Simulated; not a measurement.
System: LiAlO2 (R-3m, No. 166, 4 atoms in the cell; start mp-8001; a measured phase of this formula has another space group). Method: r²SCAN-D4 (plane waves, PAW).

Numerical settings: plane-wave cutoff 500 eV, 16×16×16 k mesh, gaussian smearing 0.02 eV, scalar-relativistic PAW data made under PBE.

Cell (relaxed at this level):

```cif
data_Al3Li3O6
_chemical_formula_sum 'Li3 Al3 O6'
_space_group_name_H-M_alt 'R-3m :H'
_space_group_IT_number 166
_space_group_name_Hall '-R 3 2"'
_cell_length_a 2.79009
_cell_length_b 2.79009
_cell_length_c 14.09100
_cell_angle_alpha 90.000
_cell_angle_beta 90.000
_cell_angle_gamma 120.000
loop_
_atom_site_label
_atom_site_type_symbol
_atom_site_symmetry_multiplicity
_atom_site_Wyckoff_symbol
_atom_site_fract_x
_atom_site_fract_y
_atom_site_fract_z
_atom_site_occupancy
Li1 Li 3 a 0.00000 0.00000 0.00000 1
Al1 Al 3 b 0.00000 0.00000 0.50000 1
O1 O 6 c 0.00000 0.00000 0.23878 1
```
(The calculation used a cell of 4 atoms; values per cell refer to that cell.)

### Question
Give the computed band gap.

### Answer

- band gap = 7.58 eV (on the SCF k mesh)

Note: the relaxation could not lower the start's symmetry, so the cell can be a saddle point above a distorted one.

Computed values are for the static lattice.

The result took around 100 core-seconds (rough).

A start named mp-… is a Materials Project structure, which need not be a measured phase.
